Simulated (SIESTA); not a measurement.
Band structure of ZrPbO3 (P1, 5 atoms in the cell).

```
ZrPbO3
1.0
    4.20893     0.00000     0.00000
    0.00000     4.20893     0.00000
    0.00000     0.00000     4.20893
Zr Pb O
1 1 3
Cartesian
 -0.01803   0.04798   0.01719
  2.15891   2.08518   2.10998
  2.10902   0.00201   0.01578
 -0.00692   2.09396  -0.01609
 -0.03405  -0.02019   2.08208
```

Computed with GGA PBEsol, numerical atomic orbitals TZP, PseudoDojo PBEsol standard norm-conserving potentials (rewritten from UPF to PSML) (SIESTA).

Settings: XC.functional = GGA; XC.authors = PBEsol; potentials = PseudoDojo PBEsol standard; PAO.BasisSize = TZP; PAO.EnergyShift = 0.005 Ry; MeshCutoff = 350 Ry; kgrid.MonkhorstPack = 5 5 5; OccupationFunction = FD; ElectronicTemperature = 580.23 K; MaxSCFIterations = 150; SCF.Mixer.Method = Broyden; SCF.Mixer.Weight = 0.25; SCF.Mixer.History = 6; SCF.DM.Tolerance = 1.0E-05.

The starting cell comes from a database of computed structures (which also holds hypothetical and non-ambient phases and stackings), without a prior relaxation at this level. Its atoms were displaced at random from the sites of space group no. 221. Spin-orbit coupling is off. Values carry the incompleteness of an atom-centred basis.

Question: Predict the gap along the standard path and the places of the band edges.

Answer: The gap along the path is 2.17 eV, from M to X; the smallest direct gap on it is 2.31 eV.

Levels in eV from the top of the valence band on the path, bands 19 to 23:
```csv
point,19,20,21,22,23
Γ,-0.92,-0.51,-0.48,-0.47,3.34
X,-1.17,-0.46,-0.46,-0.14,2.17
M,-2.00,-1.73,-0.91,0.00,4.09
R,-3.65,-0.03,-0.01,0.00,5.31
```

Higher empty bands are left out: an atom-centred basis made for the valence describes them poorly.
